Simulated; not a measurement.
The reference is La2O3 (space group P-3m1, No. 164; a = 3.940 Å, c = 6.188 Å).

(Cell as relaxed with PBE.)

Levels (PAW, earlier PAW set): PBE (420 eV, no spin-orbit coupling); PBEsol (420 eV, without spin-orbit coupling).

Each level relaxes its own structure.

| base | PBE | PBEsol |
|---|---|---|
| volume per atom | 16.64 Å³ | 15.96 Å³ |
| lattice parameter a | 3.940 Å | 3.906 Å |
| band gap | 3.83 eV | 3.77 eV |

One thing is altered: every lattice vector is shortened by 4.99 %; the atoms relax in the strained cell.

```json
[
 {"quantity": "hole mass", "PBE": "2.5 mₑ along c, 0.90 mₑ across (at K)", "PBEsol": "…"},
 {"quantity": "band gap", "PBE": "3.71 eV", "PBEsol": "…"},
 {"quantity": "energy relative to the base (free energy F)", "PBE": "+164 meV/atom", "PBEsol": "…"}
]
```

Q: Given the PBE results, estimate those of PBEsol.

A: 
- hole mass, PBEsol: 2.4 mₑ along c, 0.83 mₑ across (at K)
- band gap, PBEsol: 3.60 eV
- energy relative to the base (free energy F), PBEsol: +173 meV/atom

PBE's band gap lies 0.104 eV above PBEsol's; PBE's energy relative to the base lies 8.9 meV/atom below PBEsol's. Neither level is exact; PBEsol is the comparison here, not a measurement.

Masses are band curvatures over ±0.01 Å⁻¹ around the edge. Semilocal Kohn–Sham gaps tend to fall short of experiment. No phonon test of stability was made.
